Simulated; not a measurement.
# Rh, alloy series

The reference is Rh in the fcc (Cu type) structure (space group Fm-3m, No. 225; a = 3.8301 Å).

The other end (x = 1) is Bi in the fcc (Cu type) structure (space group Fm-3m, No. 225): 31.80 Å³/atom, gap zero; this end may not be an ambient phase.

Bi replaces a fraction x of Rh; each row is one arrangement (x, atoms in the cell, starting space group or random), fully relaxed.

Level of theory: PBE, no spin-orbit coupling.

Notes on the quantities. deviation of the volume from the linear: from the linear (Vegard-type) interpolation between the two fcc ends; mixing energy: relative to fcc Rh and fcc Bi (to 0.01 eV only: unlike meshes or grids). Fcc is not the ground state of Bi, so a negative value does not show that an alloy is stable.

| variant | deviation of the volume from the linear | mixing energy | shortest interatomic distance |
|---|---|---|---|
| base | – | – | 2.708 Å |
| x(Bi) = 0.25, 4 atoms, I4/mmm | -11.2 % | +0.04 eV/atom | 2.825 Å |
| x(Bi) = 0.25, 4 atoms, P4/mmm | -7.8 % | +0.14 eV/atom | 2.580 Å |
| x(Bi) = 0.333, 3 atoms, I4/mmm | -10.6 % | +0.19 eV/atom | 2.843 Å |
| x(Bi) = 0.333, 3 atoms, P-3m1 | -6.8 % | +0.34 eV/atom | 2.757 Å |
| x(Bi) = 0.5, 4 atoms, C2/m | -10.1 % | -0.16 eV/atom | 2.802 Å |
| x(Bi) = 0.75, 4 atoms, C2/m | +0.1 % | -0.13 eV/atom | 2.849 Å |
| x(Bi) = 0.75, 4 atoms, P4/mmm | -3.3 % | -0.19 eV/atom | 2.938 Å |

Each row is one ordered arrangement in a small cell, which overstates ordering effects compared with a random alloy. Relaxations keep at least the symmetry of their start, so a distortion to a lower symmetry is not found. Cells can still leave the fcc lattice: the I4/mmm cell at x = 0.333 ended on a nearly bcc lattice, the P4/mmm cell at x = 0.25 and the P-3m1 cell at x = 0.333 shrank strongly along c (from 8.39 to 5.87 Å and from 7.46 to 6.15 Å), far from fcc, and the C2/m cells at x = 0.5 and 0.75 ended in Cmcm and Immm. The rows are thus not all fcc alloys. All runs, the two ends included, are without spin polarisation.
